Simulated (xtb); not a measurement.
xtb 6.7.1, GFN1-xTB: Fe(OH)(nacnac)(dme) (CC1=CC(C)=[N](C)->[Fe]2([OH])([N]1C)<-[O](C)CC[O]->2C), charge 0, multiplicity 5, 41 atoms. The geometry is a generated start, not checked to be a minimum at this level.

```yaml
run_flags: --grad
method: GFN1-xTB
"--acc": 1 (default)
"--etemp (K)": 300 (default)
basis_functions: 122
valence_electrons: 104
```

Charge 0 and multiplicity 5 are set for this test and not shown to be the ground state. GFN-xTB has no spin term: --uhf 4 sets the occupations alone.

One run each on 1 thread. Values of broydamp tried: 0.02, 0.05, 0.1, 0.2, 0.4 (default), 0.6, 0.8, 1.

### Question
Which value of broydamp needs the fewest SCC iterations, and what happens away from it?

### Answer
Fewest SCC iterations: 0.2 with 20. The count rises to 78 at 0.02. All converge to one solution.

| broydamp | SCC iterations | end |
|---|---|---|
| 0.02 | 78 | same solution |
| 0.05 | 29 | same solution |
| 0.1 | 25 | same solution |
| 0.2 | 20 | same solution |
| 0.4 (default) | 27 | same solution |
| 0.6 | 29 | same solution |
| 0.8 | 28 | same solution |
| 1 | 32 | same solution |
